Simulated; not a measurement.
Spacing of the highest filled and lowest empty level at the zone centre in eight small model glasses of hand-chosen composition and density, fast-quenched (anions pushed apart in CHGNet runs), each at its PBE geometry, by PBE and by HSE06 (plane waves, PAW). The cells are the first eight to finish that balance their formal charges, show no moments and no lower geometry on charging where those were tested, and have a gap at both levels; defect levels can set the spacings, and exact exchange is cut at the cells' faces.

```json
[
 {"cell": "Si30N40", "quench by": "CHGNet", "pressure (GPa)": "0.1", "levels at the gap": "localised at both edges", "PBE (eV)": "2.46", "experiment, tabulated (eV)": "-"},
 {"cell": "B24O36", "quench by": "CHGNet", "pressure (GPa)": "1.7", "levels at the gap": "localised at the filled edge", "PBE (eV)": "5.79", "experiment, tabulated (eV)": "-"},
 {"cell": "Si10Al16O44", "quench by": "CHGNet", "pressure (GPa)": "0.0", "levels at the gap": "localised at the filled edge", "PBE (eV)": "4.12", "experiment, tabulated (eV)": "-"},
 {"cell": "In24O37Be", "quench by": "CHGNet", "pressure (GPa)": "0.3", "levels at the gap": "localised at the filled edge", "PBE (eV)": "0.49", "experiment, tabulated (eV)": "-"},
 {"cell": "Ga24O37Sr", "quench by": "CHGNet", "pressure (GPa)": "2.9", "levels at the gap": "localised at the filled edge", "PBE (eV)": "1.81", "experiment, tabulated (eV)": "-"},
 {"cell": "Si24O50Sn", "quench by": "CHGNet", "pressure (GPa)": "0.3", "levels at the gap": "localised at the filled edge", "PBE (eV)": "3.69", "experiment, tabulated (eV)": "-"},
 {"cell": "Si24O51In2", "quench by": "CHGNet", "pressure (GPa)": "0.0", "levels at the gap": "localised at the filled edge", "PBE (eV)": "3.76", "experiment, tabulated (eV)": "-"},
 {"cell": "In9Ga9Zn9O41Ta2", "quench by": "CHGNet", "pressure (GPa)": "0.8", "levels at the gap": "localised at the filled edge", "PBE (eV)": "1.16", "experiment, tabulated (eV)": "-"}
]
```

Problem. What does HSE06 give, and how does it move these values against PBE?

Solution. Si30N40 3.75, B24O36 7.56, Si10Al16O44 5.83, In24O37Be 1.88, Ga24O37Sr 3.50, Si24O50Sn 5.58, Si24O51In2 5.52, In9Ga9Zn9O41Ta2 2.77 eV. It raises them by +1.29 to +1.89 eV, +1.64 eV on average. A straight line through the eight gives HSE06 = 1.07 × PBE +1.43 eV, with a scatter of 0.15 eV.
